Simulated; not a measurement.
Start from BAs in the zinc blende structure (space group F-43m, No. 216; a = 4.7679 Å). Axes: x, y, z lie along the cube axes.

It is then changed as follows: uniaxial strain ε_zz = −2.72 %, all other strain components held at zero; the atoms relax in the strained cell.

Levels (PAW): PBEsol (420 eV, scalar-relativistic without spin-orbit coupling); HSE06+SOC (420 eV, noncollinear with spin-orbit coupling).

The geometry is relaxed with PBEsol.

| Property | Result |
|---|---|
| PBEsol band gap | 0.64 eV |
| PBEsol valence-band top at Γ | 0.00, -0.26, -0.26 eV |

Q: How does going to HSE06+SOC change the band gap and valence-band top at Γ?

A: The band gap increases by 0.69 eV (0.64 eV → 1.33 eV); the valence-band top at Γ (three highest Kramers pairs, from the VBM) changes from 0.00, -0.26, -0.26 eV to 0.00, -0.23, -0.42 eV.

Single points use the geometry relaxed with PBEsol. HSE06 gaps are upper bounds (no full band path). The spin-orbit shifts are approximate. No phonon test of stability was made.
